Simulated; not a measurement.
# SrO, response to strain

The reference is SrO in the rock salt structure (space group Fm-3m, No. 225; a = 5.195 Å). Axes: x, y, z lie along the cube axes.

Strains are applied to the cell and any free atomic positions relax; under stress the whole cell relaxes.

Method: PBE, PAW, cutoff 420 eV, without spin-orbit coupling.

**Question.** Only one of these has a direct gap. Which?
A) isotropic strain +1.33 %
B) isotropic strain +1.63 %
C) strain tensor (xx, yy, zz, yz, xz, xy) = (+0.98, −0.26, −0.02, +0.16, +1.86, −0.34) %
D) isotropic strain +4.38 %
E) uniaxial stress, 1 GPa tension along z

**Answer.** D, isotropic strain +4.38 %. Computed: isotropic strain +4.38 %: direct at Γ; strain tensor (xx, yy, zz, yz, xz, xy) = (+0.98, −0.26, −0.02, +0.16, +1.86, −0.34) %: indirect, Γ → V; isotropic strain +1.33 %: indirect, Γ → X; uniaxial stress, 1 GPa tension along z: indirect, Γ → X; isotropic strain +1.63 %: indirect, Γ → X

Gaps are Kohn–Sham eigenvalue differences; semilocal functionals usually give less than the measured gap. Beyond what the load breaks, stability against distortions was not tested. Labels are those of the standard path for the cell's own space group.
